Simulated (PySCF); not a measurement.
PySCF 2.14.0, PBE0/gth-dzvp, GTH-PBE pseudopotentials, periodic, gdf: rock-salt MgO, 2 atoms. Basis and mesh were picked for this test and aren't claimed converged.

```python
import time
import numpy
from pyscf import lib
from pyscf.pbc import gto, scf, dft, df
lib.logger.TIMER_LEVEL = 4
t0 = time.perf_counter()

cell = gto.M(
    atom='''
Mg     0.00000000     0.00000000     0.00000000
O      2.10600000     2.10600000     2.10600000
''',
    a='''
    0.00000000     2.10600000     2.10600000
    2.10600000     0.00000000     2.10600000
    2.10600000     2.10600000     0.00000000
''',
    basis='gth-dzvp',
    pseudo='gth-pbe',
    max_memory=64000,
    verbose=4,
)
kpts = cell.make_kpts([3, 3, 3])
mf = dft.KRKS(cell, kpts=kpts, xc='pbe0')
mf = mf.density_fit()
mf.chkfile = None
mf.kernel()
print('SCF converged:', mf.converged)
print('E(SCF) = %.10f' % mf.e_tot)
print('basis functions:', cell.nao_nr())
print('integrals held in memory:', getattr(mf, '_eri', None) is not None)
t1 = time.perf_counter()
print('wall of the SCF part: %.3f s' % (t1 - t0))
print('run ended')
```

The program reports basis functions: 27, grid points: 32394, k-points: 27.

Machine: one whole node, Arm Neoverse V2, 96 cores on 1 socket, no SMT, 1 L3 cache group; 94 cores' worth of CPU time may be used.

Each time is the median wall time of two to five repeats, run one at a time on the otherwise empty machine; start-up is included. Processes are pinned to neighbouring cores unless said otherwise. The times hold for this build (PyPI wheel: OpenMP (GNU), a bundled serial OpenBLAS 0.3.3 under its C layer, NumPy's threaded OpenBLAS held to generic ARMv8 kernels, libcint, Libxc). Scratch files lie in a memory file system.

Started as
```bash
OMP_NUM_THREADS=32 OPENBLAS_NUM_THREADS=1 python -u run.py
```
(32 threads, 1 BLAS thread, mol.precision = 1e-08 (default)) it takes 44 s and 8 Fock builds (products with the orbital Hessian counted alike).

Question: What happens to the run time with mol.precision = 1e-06?

Answer: About 35 s (2 runs within 1 %): 1.2× as fast. The largest move is in J and K builds: 39 s to 31 s. Fock builds (products with the orbital Hessian counted alike) go from 8 to 7; SCF cycles go from 6 to 5. Change in the result: energy 0.78 meV/atom.
